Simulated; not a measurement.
## A constructed model of the (111)B surface of zinc-blende InP, P-terminated, 2x2 Mg adatom at H3 (bottom of the slab: 3 H on 4 bottom sites)

Method: r2SCAN, at the PBE geometry and the start's symmetry (plane waves to 500 eV, PAW).

Model: 36-atom slab, 13.9 Å thick at the start with caps and adatoms (thin: gaps and levels are the slab's own), 3x3x1 mesh, Fermi-Dirac 0.025 eV, dipole correction, single point; on the structure that PBE left under its start's symmetry; spin-polarised, ending with about 1.0 μB a cell; orders that need a larger cell were not tried, no spin-orbit, no U. The program's check for a lower electronic state was not made. In PBE it is, or lies within 0.01 eV a 1x1 cell of, the lowest of the 2 structures of its composition computed so far; subsurface sites and larger cells were not tried.

```json
{
  "gap_of_the_slab_on_its_k_mesh": "0.54 eV",
  "highest_filled_level_below_the_top_vacuum_level": "4.55 eV",
  "magnetic_moment_of_the_cell": "1.00 μB",
  "cost": "roughly 17 core-minutes"
}
```
